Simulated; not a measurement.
Data:

End structure of Br on the 1x1 (110) surface of bcc Ta, one in a 2x2 cell, started at the site 'hollow Ta-Ta-Ta':

```xyz
17
Lattice="5.7487 0.0000 0.0000 -1.9162 5.4200 0.0000 0.0000 0.0000 26.5000" Properties=species:S:1:pos:R:3 pbc="T T T"
Ta     0.9581     1.3550     9.8356
Ta     0.0000     4.0650     9.8356
Ta     3.8325     1.3550     9.8356
Ta     2.8744     4.0650     9.8356
Ta     0.0000     0.0000    12.0695
Ta    -0.9581     2.7100    12.0695
Ta     2.8744     0.0000    12.0695
Ta     1.9162     2.7100    12.0695
Ta     0.9568     1.3560    14.4706
Ta    -0.0004     4.0659    14.4289
Ta     3.8315     1.3551    14.4289
Ta     2.8738     4.0654    14.3739
Ta    -0.0758    -0.1083    16.7184
Ta    -0.9749     2.7219    16.6755
Ta     2.8807    -0.0045    16.6531
Ta     1.9930     2.8175    16.7184
Br     0.8411     1.4378    18.7054
```

Slab: 17 atoms, 6.8 Å thick at the start under the adsorbate (thin: gaps and levels are the slab's own); k 5x5x1, smearing 0.1 eV, dipole-corrected; single point; on the structure that PBE left under its start's symmetry; no spin, no spin-orbit, no U, no dispersion correction. At the end it is bonded to 4 Ta. In PBE it is, or lies within 0.03 eV of, the lowest of the starts that converged; the order may differ at this level.

A negative adsorption energy means that the adsorbate is more stable on the surface than in its reference.

Problem. What is the computed change of the work function (r2SCAN, at the PBE geometry run with an electronic-structure code)?

Solution. -0.67 eV

Problem. What change of the step from the bottom to the top vacuum level, against the clean slab does r2SCAN, at the PBE geometry give?

Solution. -0.65 eV

Problem. Predict the adsorption energy against ½ Br2(g) at the same level from r2SCAN, at the PBE geometry.

Solution. -3.34 eV

Problem. Predict the work function of the top face from r2SCAN, at the PBE geometry.

Solution. 4.21 eV
